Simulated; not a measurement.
Data:

```yaml
crystal:
  lattice:
    - [3.67430, 0.00000, 0.00000]
    - [-1.83715, 3.16645, 0.00000]
    - [0.00000, 0.00000, 5.86030]
  atoms:
    - { symbol: Zr, position: [0.00000, 0.00000, 0.00000] }
    - { symbol: S, position: [0.33363, 0.66726, 0.24685] }
    - { symbol: S, position: [0.66637, 0.33274, 0.75315] }
```

No spin polarisation.

All numbers come from an electronic-structure code, r2SCAN+rVV10, PAW, cutoff 500 eV, scalar-relativistic without spin-orbit coupling. k-mesh 10×10×6 (Γ-centred); smearing 0.05 eV (Fermi–Dirac).

Task: Predict the space group and stress.

Result: 
- Space group = C2/m (No. 12)
- Stress (xx, yy, zz, yz, xz, xy; compression positive) = (0.14, 0.72, 0.04, 0.03, 0.00, 0.00) GPa

The cells carry an imposed strain or load. Stability against distortions was not tested. The cell was made from ZrS2 in the CdI2 type structure (space group P-3m1, No. 164; layered, stacked along the Cartesian z axis) by this change: uniaxial strain ε_yy = −0.49 %.
